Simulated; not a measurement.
Start from TiO$_{2}$ (space group Pbcn, No. 60; a = 4.579 Å, b = 5.575 Å, c = 4.923 Å; a cell from a computed database, its experimental status unchecked). Axes: x, y, z lie along a, b, c of the conventional cell.

The values are results of PBE (PAW, no spin-orbit coupling), earlier PAW set, not measurements.

For the base:

- Volume per atom = 10.47 Å³
- Pressure = 0.00 GPa

Perturbation: biaxial strain −0.37 %, plane normal [001], relaxed out of plane (Cartesian); in-plane vectors clamped, the third vector and the atoms free.

Q: Estimate the effect on the volume per atom.

A: The volume per atom falls by 0.045 Å³, from 10.47 Å³ to 10.43 Å³.

Q: Predict the new pressure.

A: The pressure (mean of the normal stresses, compression positive) goes from zero to 0.80 GPa.

No phonon test of stability was made. The final runs are not spin-polarised. This is not the structure that TiO2 has at room temperature and ambient pressure.
